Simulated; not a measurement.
This concerns the energy of one form of MgS over another. The value is E(A) − E(B), in meV per atom.

A: MgS (zinc blende, F-43m), 2 atoms in the cell. Conventional cell: a = b = c = 5.698 Å, α = β = γ = 90.00°.

B: MgS (rock salt, Fm-3m), 2 atoms in the cell. Conventional cell: a = b = c = 5.2296 Å, α = β = γ = 90.00°.

Method: PAW, neutral cells at 0 K with nuclei at rest, on structures from PBE. The program runs with its default PAW set. Other levels take these structures. HSE06 runs on coarser k-point meshes, mended by the PBE difference between the two meshes. The lattices are those relaxed with PBE, so at other levels the solids can be strained, which adds to the spread. A dispersion term (D3(BJ), or D4 for r2SCAN) was computed beside these levels and is taken off wherever the name lacks it.

Levels: PBE, PBEsol, RPBE, r2SCAN, r2SCAN+D4, HSE06.

**Question.** Say for each level which of the two is the more stable.

**Answer.** MgS (rock salt, Fm-3m) (B): PBE (14), PBEsol (77), r2SCAN (32), r2SCAN+D4 (53), HSE06 (22); MgS (zinc blende, F-43m) (A): RPBE (-22) (values in meV/atom; within 2 meV/atom of zero counts as too close to call). The levels shown span 99 meV/atom, from RPBE (-22) to PBEsol (77). They disagree on the sign.
